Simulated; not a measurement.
zinc-blende BP, cell B32P32, at 600 K and a fixed volume of 11.76 Å³/atom (total pressure 3.4 GPa in the classical run, on this k-sampling). Level of theory: PBE (plane waves, PAW). k-points: Γ only. The nuclei were sampled twice by Langevin dynamics: as classical particles (2.5 ps), and as quantum particles by path-integral MD with a ring of 5 beads (0.8 ps). The classical run's thermal shifts were scaled from its mean of 588 K to the target. k_BT = 51.7 meV.

Problem. Are classical nuclei good enough here for the energy, the pressure and the atoms' spread?

Solution. The quantum kinetic energy is 1.15 times 3k_BT/2; the total energy differs by +24 ± 1 meV/atom and the pressure by +0.39 ± 0.03 GPa. U_iso of B goes from 0.0046 Å² to 0.0051 Å²; U_iso of P is 0.0041 Å² in both runs, but the sampling error of the short quantum run (0.00015 Å²) can hide the smaller quantum rise of this heavier atom. Classical nuclei err noticeably for the energy, the pressure and the spread of B; for the spread of P these runs can't tell.
